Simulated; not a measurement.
Consider the energy of the reaction between neutral defects in AlP (zinc blende, F-43m). Reaction: 63 AlP (zinc blende) → cell A + cell B. A negative value means that the right-hand side lies lower.

Cell A: a supercell of 64 sites of AlP (zinc blende, F-43m) with one empty P site amid 4 Al; an odd number of electrons; spin state with PBE: net moment 0.5 μB a cell, k-point mesh 2×2×2.
```xyz
63
Lattice="11.0145 0.0000 0.0000 0.0000 11.0145 0.0000 0.0000 0.0000 11.0145" Properties=species:S:1:pos:R:3 pbc="T T T"
Al     0.1081     0.1052     0.0653
Al     0.1213     2.6361     2.6965
Al     2.6159     0.1413     2.6754
Al     2.6426     2.6406     0.0734
P      1.3806     4.1070     4.1112
P      4.0950     1.3850     4.1050
P      4.0795     4.0850     1.3693
Al    -0.0053    -0.0013     5.5111
Al    -0.0022     2.7569     8.2636
Al     2.7525     0.0017     8.2619
Al     2.7551     2.7589     5.5127
P      1.3745     1.3793     6.8861
P      1.3721     4.1014     9.6685
P      4.1001     1.3756     9.6641
P      4.1295     4.1353     6.8933
Al     0.0003     5.4988     0.0099
Al    -0.0010     8.2732     2.7520
Al     2.7500     5.5022     2.7512
Al     2.7515     8.2747     0.0095
P      1.3745     6.8873     1.3795
P      1.3700     9.6752     4.1034
P      4.1250     6.8877     4.1246
P      4.0692     9.7001     1.3932
Al    -0.0021     5.5005     5.4953
Al    -0.0029     8.2702     8.2771
Al     2.7503     5.5013     8.2792
Al     2.7497     8.2772     5.4915
P      1.3750     6.8877     6.8852
P      1.3791     9.6654     9.6617
P      4.1252     6.8891     9.6491
P      4.1280     9.6407     6.8808
Al     5.4931     0.0040     0.0092
Al     5.4951     2.7560     2.7518
Al     8.2676     0.0053     2.7503
Al     8.2708     2.7537     0.0108
P      6.8810     1.3802     1.3797
P      6.8812     4.1308     4.1258
P      9.6639     1.3749     4.1095
P      9.6921     4.0775     1.3942
Al     5.4920     0.0050     5.4922
Al     5.4971     2.7563     8.2785
Al     8.2670     0.0028     8.2791
Al     8.2676     2.7557     5.4960
P      6.8801     1.3794     6.8856
P      6.8851     4.1293     9.6503
P      9.6651     1.3823     9.6658
P      9.6359     4.1326     6.8829
Al     5.4869     5.4917     0.0077
Al     5.4823     8.2878     2.7489
Al     8.2795     5.4884     2.7506
Al     8.2759     8.2807     0.0075
P      6.8803     6.8873     1.3804
P      6.8822     9.6445     4.1242
P      9.6382     6.8881     4.1254
P      9.6832     9.6879     1.3688
Al     5.5054     5.5123     5.5072
Al     5.5054     8.2636     8.2648
Al     8.2579     5.5097     8.2661
Al     8.2561     8.2633     5.5067
P      6.8820     6.8866     6.8873
P      6.8794     9.6436     9.6492
P      9.6390     6.8833     9.6496
P      9.6336     9.6390     6.8924
```

Cell B: a supercell of 64 sites of AlP (zinc blende, F-43m) with one empty Al site amid 4 P; an odd number of electrons; spin state with PBE: parallel moments, net moment 1.5 μB a cell, k-point mesh 2×2×2.
```
CELL_PARAMETERS angstrom
     11.01454     0.00000     0.00000
      0.00000    11.01454     0.00000
      0.00000     0.00000    11.01454
ATOMIC_POSITIONS crystal
  Al 0.99999 0.24808 0.24786
  Al 0.24750 0.00033 0.24788
  Al 0.24743 0.24785 0.00022
  P  0.12295 0.12327 0.12338
  P  0.12465 0.37500 0.37495
  P  0.37429 0.12529 0.37473
  P  0.37430 0.37474 0.12535
  Al 0.99980 0.00034 0.50028
  Al 0.99976 0.24794 0.75255
  Al 0.24728 0.00060 0.75279
  Al 0.24946 0.25009 0.49991
  P  0.12484 0.12546 0.62515
  P  0.12478 0.37528 0.87521
  P  0.37488 0.12530 0.87535
  P  0.37470 0.37527 0.62518
  Al 0.99974 0.50021 0.00026
  Al 0.99985 0.75253 0.24785
  Al 0.24948 0.50003 0.24996
  Al 0.24733 0.75264 0.00037
  P  0.12477 0.62511 0.12534
  P  0.12482 0.87527 0.37527
  P  0.37467 0.62528 0.37535
  P  0.37484 0.87519 0.12529
  Al 0.99972 0.50029 0.50046
  Al 0.99968 0.75258 0.75248
  Al 0.24948 0.50033 0.75061
  Al 0.24939 0.75065 0.50044
  P  0.12478 0.62568 0.62573
  P  0.12269 0.87717 0.87723
  P  0.37416 0.62577 0.87533
  P  0.37407 0.87532 0.62589
  Al 0.49995 0.00012 0.00029
  Al 0.49978 0.24988 0.24988
  Al 0.75243 0.00001 0.24765
  Al 0.75219 0.24780 0.99976
  P  0.62490 0.12523 0.12521
  P  0.62478 0.37535 0.37511
  P  0.87481 0.12528 0.37515
  P  0.87474 0.37521 0.12518
  Al 0.49964 0.00050 0.50020
  Al 0.49990 0.25006 0.75048
  Al 0.75207 0.00062 0.75248
  Al 0.75005 0.24987 0.50020
  P  0.62502 0.12539 0.62548
  P  0.62506 0.37491 0.87527
  P  0.87704 0.12300 0.87727
  P  0.87450 0.37482 0.62576
  Al 0.49962 0.50024 0.00017
  Al 0.49984 0.75061 0.25007
  Al 0.75024 0.50042 0.24980
  Al 0.75221 0.75260 0.00029
  P  0.62507 0.62565 0.12541
  P  0.62515 0.87529 0.37485
  P  0.87459 0.62566 0.37497
  P  0.87702 0.87705 0.12310
  Al 0.49983 0.50037 0.50021
  Al 0.49952 0.75064 0.75061
  Al 0.74991 0.50021 0.75064
  Al 0.75001 0.75069 0.50025
  P  0.62463 0.62541 0.62534
  P  0.62482 0.87521 0.87516
  P  0.87472 0.62515 0.87519
  P  0.87470 0.87535 0.62523
```

Reference: AlP (zinc blende, F-43m), 64 atoms in the cell, the relaxed perfect crystal repeated, atoms not moved again, k-point mesh 2×2×2 on the run's own vectors.

Computed with an electronic-structure code (plane waves, PAW), the program's default PAW set, cutoff 420 eV. The structures are at rest with PBE, within the held lattices. Neutral cells; Fermi-Dirac smearing of at most 0.05 eV in the solids, energies taken to zero width. Larger cells are relaxed from a start prepared with the learned potential CHGNet till forces fall under 0.03 eV/Å, which some starts already meet. A dispersion term (D3(BJ), or D4 for r2SCAN) was computed beside these levels and is taken off wherever the name lacks it. No zero-point or thermal terms. The structures are the rest points that the relaxations reached, not proven lowest. No search over spin orders was made beyond those shown. No correction for cell size. The fractional net moments of cells A and B come from defect levels that spread into partly filled bands in these small cells; an isolated neutral vacancy with an odd number of electrons would have a whole, odd moment in μB, so the value is not that of well-separated vacancies in their own spin states.

**Question.** Give the value at the level PBE.

**Answer.** 8.24 eV, for 63 AlP (zinc blende) → cell A + cell B.

The program is a first-principles code.
